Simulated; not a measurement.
Take V5Si3 (space group I4/mcm, No. 140; a = 9.3088 Å, c = 4.6773 Å) as the base. Axes: x, y, z lie along a, b, c of the conventional cell.

The values are results of PBEsol (plane waves to 420 eV, PAW, no SOC), not measurements.

Strains are applied to the cell and any free atomic positions relax; under biaxial strain the out-of-plane vector relaxes too.

One change was made to it. Results:

The energy goes up by 22 meV/atom; the pressure (mean of the normal stresses, compression positive) goes from zero to 8.4 GPa; the band gap stays zero; the shortest interatomic distance rises by 0.0317 Å (2.339 Å → 2.370 Å).

Q: What was done to the base?
(A) isotropic strain −1.31 %
(B) tensor shear ε_xz = +1.52 %
(C) tensor shear ε_xz = +0.86 %
(D) biaxial strain −2.33 %, plane normal [001], relaxed out of plane

A: D, biaxial strain −2.33 %, plane normal [001], relaxed out of plane. For comparison, the energy relative to the base in the other runs: tensor shear ε_xz = +1.52 % gives +4.0 meV/atom; tensor shear ε_xz = +0.86 % gives +1.3 meV/atom; isotropic strain −1.31 % gives +13 meV/atom.

A biaxial case was relaxed in a doubled cell and then solved in the primitive one. Without a gap, meshes like the base's 9×9×9 leave anisotropic stresses uncertain by several tenths of a GPa, and small strain energies with them. Stability against distortions was not tested. Seeded moments were not kept for the base. The final runs are not spin-polarised. A zero or small gap of V5Si3 can be the functional's error rather than a property of the material.

The program is a code for electronic structure.
